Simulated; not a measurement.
The reference is AlP in the zinc blende structure (space group F-43m, No. 216; a = 5.4703 Å).

The same geometry is solved again with r2SCAN.

Levels (PAW, earlier PAW set): r2SCAN (500 eV, spin-orbit coupling left out); PBEsol (420 eV, no spin-orbit coupling).

Base, band edges from the VBM (valence, conduction): X -2.11, 1.45; W -2.84, 4.21; L -0.76, 2.71; Γ 0.00, 3.15; K -1.74, 2.32; U -1.74, 2.32 eV.

Task: Give the band edges at the high-symmetry points of the new zone, measured from its valence-band maximum.

Result: 
```json
[
 {"point": "Γ", "valence edge (eV)": "0.00", "conduction edge (eV)": "3.94"},
 {"point": "X", "valence edge (eV)": "-2.17", "conduction edge (eV)": "1.92"},
 {"point": "U", "valence edge (eV)": "-1.79", "conduction edge (eV)": "2.80"},
 {"point": "K", "valence edge (eV)": "-1.79", "conduction edge (eV)": "2.80"},
 {"point": "L", "valence edge (eV)": "-0.79", "conduction edge (eV)": "3.30"},
 {"point": "W", "valence edge (eV)": "-2.87", "conduction edge (eV)": "4.70"}
]
```

The gap is 1.92 eV, indirect, Γ → X.

Single points use the geometry relaxed with PBEsol. Whether these cells are dynamically stable was not tested.
